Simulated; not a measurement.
**By hand: energy of one form of Ru over another**

Subject: the energy of one form of Ru over another. The value is E(A) − E(B), in meV per atom.

A: Ru (bcc, Im-3m), 1 atom in the cell; this is a structure built by hand that this text hasn't matched to a measured one; spin state with PBE: run without spin.
```yaml
crystal:
  lattice:
    - [-1.52752, 1.52752, 1.52752]
    - [1.52752, -1.52752, 1.52752]
    - [1.52752, 1.52752, -1.52752]
  atoms:
    - { symbol: Ru, position: [0.00000, 0.00000, 0.00000] }
```

B: Ru (hcp, P6₃/mmc), 2 atoms in the cell; spin state with PBE: run without spin. Conventional cell: a = b = 2.7219 Å, c = 4.2939 Å, α = β = 90.00°, γ = 120.00°.

Setting: static, neutral cells (PAW) whose structures rest at the PBE level. The program runs with its default PAW set. Other levels take these structures. The lattices are those relaxed with PBE, so at other levels the solids can be strained, which adds to the spread. A dispersion term (D3(BJ), or D4 for r2SCAN) was computed beside these levels and is taken off wherever the name lacks it. No phonons were computed, so the higher form may be unstable once its symmetry is let go.

Total energies of the cells in eV, at zero smearing width. They compare only within one column; the weights balance every element.

```tsv
cell	atoms	weight	r2SCAN	PBEsol
A: Ru (bcc)	1	+2	-5890.04155	-5815.82338
B: Ru (hcp)	2	−1	-11781.39885	-11632.97677
```

r2SCAN: 2 × (-5890.04155) − (-11781.39885) = 1.316 eV; dividing by 2 atoms gives 658 meV/atom.

PBEsol: 2 × (-5815.82338) − (-11632.97677) = 1.330 eV; dividing by 2 atoms gives 665 meV/atom.

What follows from the r2SCAN value: Against the thermal energy at 300 K, k_BT = 25.9 meV, the difference of 657.9 meV per atom is 25 k_BT. To turn the order at 1000 K, where k_BT = 86.2 meV, the higher one would need 7.6 k_B per atom more entropy.
